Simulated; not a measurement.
ZnO under load (space group P6_3mc), r2SCAN with spin-orbit coupling, rigid bands run with an electronic-structure code. Condition of this run: hydrostatic pressure of 4.4 GPa (compression positive) (the target of the relaxation). Band gap 1.26 eV, N_c = 2.38e18 cm⁻³ and N_v = 7.07e19 cm⁻³ at 300 K, conductivity masses along x (a = (3.20, 0.00, 0.00) Å; b = (-1.60, 2.77, 0.00) Å; c = (0.00, 0.00, 5.17) Å) of 0.213 mₑ (electrons) and 1.76 mₑ (holes). Take k_BT = 0.02585 eV.

What thermal injection velocity √(2k_BT/πm) limits a ballistic channel along the direction named?

1.17e7 cm/s for electrons and 4.06e6 cm/s for holes, a ratio of √(m_h/m_e) = 2.87, for dilute carriers.

Find the intrinsic carrier density and the intrinsic Fermi level.

n_i = √(N_c N_v) exp(−E_g/2k_BT) = 1.30e19 × exp(−24.37) = 3.4e8 cm⁻³. The level lies (k_BT/2) ln(N_v/N_c) = 44 meV from mid-gap (positive towards the conduction band). Each 0.1 eV added to the gap lowers n_i by a factor of 6.9.

Rigid bands with the computed gap, which r2SCAN puts far below the measured one of ZnO, so the real intrinsic density is lower by many orders of magnitude; masses take one relaxation time for all states. Geometry: cell and atoms relaxed with PBEsol.
